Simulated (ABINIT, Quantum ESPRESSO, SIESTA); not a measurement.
## Code comparison for Cu3N (Pm-3m, 4 atoms in the cell)

Self-consistent single point.

```xyz
4
Lattice="3.7499 0.0000 0.0000 0.0000 3.7499 0.0000 0.0000 0.0000 3.7499" Properties=species:S:1:pos:R:3 pbc="T T T"
Cu     0.0000     0.0000     1.8749
Cu     1.8749     0.0000     0.0000
Cu     0.0000     1.8749     0.0000
N      0.0000     0.0000     0.0000
```

Shared settings, as Quantum ESPRESSO writes them: occupations = smearing; smearing = fermi-dirac; degauss = 0.0099958 Ry; K_POINTS = automatic 6 6 6 0 0 0. Potentials and cutoffs stand in the table.

```csv
code,model,pressure (GPa),cutoff
ABINIT,"PBE+U, PAW (JTH v2.0 PBE PAW)",8.11,60 Ry
SIESTA,"GGA PBE+U, numerical atomic orbitals DZP, PseudoDojo PBE standard norm-conserving potentials (rewritten from UPF to PSML)",10.10,grid 300 Ry
Quantum ESPRESSO,"PBE+U, SSSP 1.1.2 efficiency (PBE) pseudopotentials",9.03,50 Ry
```

Hubbard term: U Cu-3d 2 eV in all three programs (on ortho-atomic projectors in Quantum ESPRESSO only).

Spin polarisation is off in all three runs. The U value is a test value.

The spread over the programs that give each value: pressure within 1.99 GPa.

SIESTA uses small atom-centred bases, whose incompleteness enters pressures, forces and empty levels differently from a plane-wave cutoff. The same U acts on different projectors in each program, which moves gaps, moments and pressures. In the pressure, SIESTA (by 1.53) lies more than 1 GPa from the median of the plane-wave programs.

The starting cell comes from a database of computed structures (which also holds hypothetical and non-ambient phases and stackings), without a prior relaxation at this level. Its lattice was rescaled by a random factor within 2.5 % of one.

Left out of this page: unnamed code (on a method kept out of this collection); GPAW, Elk and FLEUR (not drawn, or without a comparable value).
